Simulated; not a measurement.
Take GaAgS2 in the chalcopyrite structure (space group I-42d, No. 122) as the base.

```yaml
crystal:
  lattice:
    - [-2.82565, 2.82565, 5.24939]
    - [2.82565, -2.82565, 5.24939]
    - [2.82565, 2.82565, -5.24939]
  atoms:
    - { symbol: Ag, position: [0.75000, 0.25000, 0.50000] }
    - { symbol: Ag, position: [0.00000, 0.00000, 0.00000] }
    - { symbol: Ga, position: [0.25000, 0.75000, 0.50000] }
    - { symbol: Ga, position: [0.50000, 0.50000, 0.00000] }
    - { symbol: S, position: [0.15673, 0.12500, 0.53173] }
    - { symbol: S, position: [0.59327, 0.62500, 0.46827] }
    - { symbol: S, position: [0.37500, 0.84327, 0.96827] }
    - { symbol: S, position: [0.87500, 0.40673, 0.03173] }
```

Cartesian axes are those of the cell as printed.

Calculations: Kohn–Sham DFT with the PBEsol functional, run with PAW and 420 eV plane waves, spin-orbit coupling left out.

Base values:

| Item | Result |
|---|---|
| Pressure | 0.00 GPa |
| Valence-band top at Γ | 0.00, -0.26, -0.26 eV |
| Electron mass | 0.12 mₑ along c, 0.14 mₑ across (at Γ) |

The change: uniaxial strain ε_xx = −1.63 %, all other strain components held at zero; the atoms relax in the strained cell.

### Question
Predict the new pressure, valence-band top at Γ, energy relative to the base and electron mass.

### Answer
The pressure (mean of the normal stresses, compression positive) goes from zero to 1.26 GPa; the valence-band top at Γ (three highest levels, from the VBM) changes from 0.00, -0.26, -0.26 eV to 0.00, -0.21, -0.28 eV; the energy rises by 1.7 meV/atom; the electron mass becomes 0.12 mₑ along z, 0.14 mₑ across (at Γ) (base: 0.12 mₑ along c, 0.14 mₑ across (at Γ)).

The levels and masses belong to the bands next to the band gap. Effective masses come from finite differences of ±0.01 Å⁻¹. Whether these cells are dynamically stable was not tested.
